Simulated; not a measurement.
The parent structure is Sr in the fcc (Cu type) structure (space group Fm-3m, No. 225; a = 6.029 Å). Axes: x, y, z lie along the cube axes.

Calculations: PBE, no SOC, earlier PAW set.

For the base:

| Quantity | Result |
|---|---|
| Shortest interatomic distance | 4.263 Å |

Perturbation: a free-standing slab of 6 layers (6 atoms, 1 a layer) is cut normal to [111], with 15 Å of vacuum and the in-plane cell held at bulk.

**Question.** What happens to the excess energy per area of both faces?

**Answer.** The excess energy per area of both faces (slab less bulk energy over the cell's area: twice a surface energy) amounts to 0.7 J/m² (uncertain by up to 0.06 J/m²).

**Question.** How does this affect the change of the spacing d23 from its bulk value of 3.481 Å?

**Answer.** The change of the spacing d23 from its bulk value of 3.481 Å comes out as 0.0 %.

**Question.** How does this affect the shortest interatomic distance?

**Answer.** The shortest interatomic distance falls by 0.066 Å, from 4.263 Å to 4.197 Å.

The excess energy carries the mismatch between the slab's and the bulk's meshes. Whether these cells are dynamically stable was not tested.
